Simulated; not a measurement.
For fluorite CoSi₂, rVV10 (plane waves, PAW) gives:

```
Quantity                    Result
------------------  --------------
lattice constant a         5.384 Å
formation enthalpy  -0.353 eV/atom
```

Q: What does HSE06 (plane waves, PAW) give for the same quantities?

A: 
- lattice constant a: 5.296 Å (drops by 1.6 %)
- formation enthalpy: -0.359 eV/atom (moves by -0.006 eV/atom)

For comparison: lattice constant a 5.365 Å (measured, room temperature, not corrected to a static lattice; as tabulated in Hegde and Bowen (2014), arXiv:1405.1317); formation enthalpy -0.362 ± 0.01 eV/atom (measured, 298 K, copied from a table, unchecked, not corrected to a static lattice; as tabulated in Wang et al. (2021), doi:10.1038/s41598-021-94550-5).

Changes are worked out from the printed values.

Unless a cell is named, CoSi₂ is at each level's own relaxed cell (rVV10 13.01, HSE06 12.38 Å³/atom). Formation enthalpies are against hcp Co and diamond Si; with HSE06 the Co reference was a single-point run, its cell not relaxed at that level, so the small change in formation enthalpy should not be read as a trend.

The crystal itself was run without spin with rVV10, HSE06; a magnetic state was not tried in these runs.

Caveats: exact exchange on metals is sensitive to the k mesh and can open a false gap (HSE06); the run warned that the count of filled bands differs between k points (HSE06). The program's density-functional and Hartree–Fock values are scalar-relativistic unless marked +SOC, with PAW data made under PBE.
